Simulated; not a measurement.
## Several settings converged on a (110) slab of V (cut from a parent of space group no. 229; 5 atoms in the cell)

```
CELL_PARAMETERS angstrom
      2.61094     0.00000     0.00000
     -3.48125     2.46162     0.00000
      0.00000     0.00000    22.52730
ATOMIC_POSITIONS crystal
  V  0.00000 0.75000 0.31073
  V  0.00000 0.25000 0.40537
  V  0.00000 0.75000 0.50000
  V  0.00000 0.25000 0.59463
  V  0.00000 0.75000 0.68927
```

Base method: PBE (plane waves, PAW).

Base settings: basis.ecutwfc = 420 eV; kpoints.mp_grid.grid = 12 12 1; hamiltonian.xc = pbe; hamiltonian.pseudopotentials = {kind: paw} (the program's default PAW files); scf.occupations.method = gaussian; scf.occupations.width = 0.1 eV.

The count of work is k-points × plane waves × bands × iterations; it is no time. Core times come from one kind of shared machine, to one figure; runs under 30 s give none.

**The vacuum**

The mesh stays at the base's, so the ladder's end is converged at best in this setting alone.

Only quantities that move along the ladder and can be compared are tabulated.

```csv
vacuum between outermost atoms (Å),free energy less the last step's (meV/atom),largest difference of a force vector from the last step's (eV/Å),count of work / last
3.0,-245.33,1.079,0.30
4.0,-88.53,0.654,0.33
5.0,-22.22,0.240,0.35
6.0,-4.10,0.039,0.38
7.0,-0.83,0.008,0.40
8.0,-0.21,0.003,0.43
10.0,-0.02,0.000,0.48
12.0,-0.01,0.000,0.53
14.0,-0.01,0.000,0.58
17.0,0.00,0.000,0.66
20.0,0.00,0.000,0.74
25.0,0.00,0.000,0.87
30.0,0.00,0.000,1.0
```

Smallest vacuum between outermost atoms (Å) that holds the free energy within 2 meV/atom of the last step, with all finer ones: 7.0, at 0.40 of the last step's count of work; the step before is off by 4.1 meV/atom.

Smallest vacuum between outermost atoms (Å) that holds the forces within 0.01 eV/Å of the last step, with all finer ones: 7.0, at 0.40 of the last step's count of work; the step before is off by 0.039 eV/Å.

**The plane-wave cutoff**

The mesh stays at the base's, so the ladder's end is converged at best in this setting alone.

Only quantities that move along the ladder and can be compared are tabulated.

```tsv
basis.ecutwfc	free energy less the last step's (meV/atom)	largest difference of a force vector from the last step's (eV/Å)	count of work / last
210 eV	5225.82	0.317	0.14
250 eV	1289.87	0.146	0.17
295 eV	213.19	0.014	0.18
355 eV	13.29	0.003	0.27
420 eV	2.51	0.002	0.35
505 eV	0.84	0.001	0.47
630 eV	0.25	0.000	0.65
840 eV	0.00	0.000	1.0
```

Coarsest basis.ecutwfc that holds the forces within 0.005 eV/Å of the last step, with all finer ones: 355 eV, at 0.27 of the last step's count of work; the step before is off by 0.014 eV/Å.

Coarsest basis.ecutwfc that holds the free energy within 2 meV/atom of the last step, with all finer ones: 505 eV; the step before is off by 2.5 meV/atom.

**The depth of the slab**

On the (110) slab of V (cut from a parent of space group no. 229; 1 atoms in the cell), and deeper slabs.

Surface energy = (E_slab − N e_bulk)/2A, with e_bulk from the bulk crystal on its finest mesh (752 k-points); errors per atom of slab and bulk, whose meshes differ, grow with N. The bulk cell stands at -3.2 GPa at this level, so the slab is strained in the plane.

The mesh stays at the base's, so the ladder's end is converged at best in this setting alone.

Only quantities that move along the ladder and can be compared are tabulated.

```csv
atoms,unrelaxed surface energy (J/m²),count of work / last,core time / last (rough)
1,2.979,0.031,–
2,2.635,0.047,–
3,2.535,0.087,–
4,2.525,0.15,–
5,2.536,0.19,–
6,2.542,0.26,–
8,2.549,0.41,0.5
9,2.555,0.54,0.5
11,2.563,0.75,0.8
13,2.568,1.0,1
```

Smallest size that holds the unrelaxed surface energy within 0.1 J/m² of the last step, with all finer ones: 2, at 0.047 of the last step's count of work; the step before is off by 0.41 J/m².

On the base run: the starting cell has typed, rounded lattice constants, without a prior relaxation at this level. The slab is cut from that crystal, and its faces are unrelaxed. Its lattice was rescaled by up to half a per cent. Spin polarisation is off.

Keys are those of the program.
